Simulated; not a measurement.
```cif
data_Sn2
_chemical_formula_sum 'Sn2'
_space_group_name_H-M_alt 'P 1'
_space_group_IT_number 1
_cell_length_a 4.62563
_cell_length_b 4.62563
_cell_length_c 4.62563
_cell_angle_alpha 60.000
_cell_angle_beta 60.000
_cell_angle_gamma 60.000
loop_
_space_group_symop_operation_xyz
  'x, y, z'
loop_
_atom_site_label
_atom_site_type_symbol
_atom_site_fract_x
_atom_site_fract_y
_atom_site_fract_z
_atom_site_occupancy
Sn1 Sn 0.00000 0.00000 0.00000 1
Sn2 Sn 0.25000 0.25000 0.25000 1
```

Q: What linear thermal expansion coefficient does the quasi-harmonic free energy on PBEsol give at 400 K, and what isobaric heat capacity per mole of Sn atoms and Grüneisen parameter?

A: α = 6.8 × 10⁻⁶ K⁻¹; C_P = 24.7 J/(mol K); γ = 0.66. The crystal is held in this phase throughout; melting and phase transitions are not modelled.
